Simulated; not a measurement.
Base system: SnSe2 in the CdI2 type structure (space group P-3m1, No. 164; a = 3.840 Å, c = 6.007 Å; layered, stacked along the Cartesian z axis). Axes: x lies along a and z along c of the hexagonal cell.

All numbers come from PBE-D3(BJ), no spin-orbit coupling.

Base values:

| Quantity | Result |
|---|---|
| Width of the top valence band | 1.99 eV |
| Gap character | indirect, K–Γ (79 % along) → k = (0, 0.400, 1/3) in the run's primitive reciprocal basis |

One thing is altered: tensile biaxial strain of 2.50 % in the plane normal to [001], as in epitaxy on a mismatched substrate; the out-of-plane cell vector and the atoms relax.

Task: Estimate the effect on the in-plane stress.

Result: The mean in-plane stress (compression positive) amounts to -2.3 GPa.

Task: Predict the new width of the top valence band.

Result: The width of the top valence band rises by 0.21 eV (1.99 eV → 2.20 eV).

Task: What does the calculation give for the gap character after the change?

Result: The gap character does not change: the gap stays indirect, from K–Γ (79 % along) to a point equivalent by symmetry to the base's k = (0, 0.400, 1/3).

Stability against distortions was not tested. The zero or small gap of SnSe2 under biaxial strain +2.50 %, plane normal [001], relaxed out of plane can change with the level of theory.
